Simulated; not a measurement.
This input is the reference run, RbBr in the rock salt structure (space group Fm-3m, No. 225), computed with plane-wave PAW DFT at the PBEsol level (420 eV), scalar-relativistic without spin-orbit coupling:

Input:
```yaml
crystal:
  lattice:
    - [0, 3.4216394708, 3.4216394708]
    - [3.4216394708, 0, 3.4216394708]
    - [3.4216394708, 3.4216394708, 0]
  atoms:
    - { symbol: Rb, position: [0, 0, 0] }
    - { symbol: Br, position: [0.5, 0.5, 0.5] }
basis: { ecutwfc: 420, ecutrho_ratio: 4, xc_grid: 2, fft_grid_basis: typed }
kpoints: { mp_grid: { grid: [8, 8, 8] } }
hamiltonian:
  xc: pbesol
  dispersion: none
  pseudopotentials: { kind: paw }
scf: { occupations: { method: fermi_dirac, width: 0.05 }, convergence: { dr2_threshold: 0.0000000002 } }
output: { forces: true, stress: true }
checkpoint: { write: state.ck, write_every: 1000 }
```

Write the input for this change: the cell is stretched by 1.00 % along z with no lateral relaxation, atoms relaxed at fixed cell.


Input:
```yaml
crystal:
  lattice:
    - [0, 3.4216394708, 3.4558558655]
    - [3.4216394708, 0, 3.4558558655]
    - [3.4216394708, 3.4216394708, 0]
  atoms:
    - { symbol: Rb, position: [0, 0, 0] }
    - { symbol: Br, position: [0.5, 0.5, 0.5] }
basis: { ecutwfc: 420, ecutrho_ratio: 4, xc_grid: 2, fft_grid_basis: typed }
kpoints: { mp_grid: { grid: [8, 8, 8] } }
hamiltonian:
  xc: pbesol
  dispersion: none
  pseudopotentials: { kind: paw }
scf: { occupations: { method: fermi_dirac, width: 0.05 }, convergence: { dr2_threshold: 0.0000000002 } }
relax: { f_tol: 0.005, max_steps: 50 }
output: { forces: true, stress: true }
checkpoint: { write: state.ck, write_every: 1000 }
```
This is the input that was run.

The cells carry an imposed strain or load. No phonon test of stability was made.
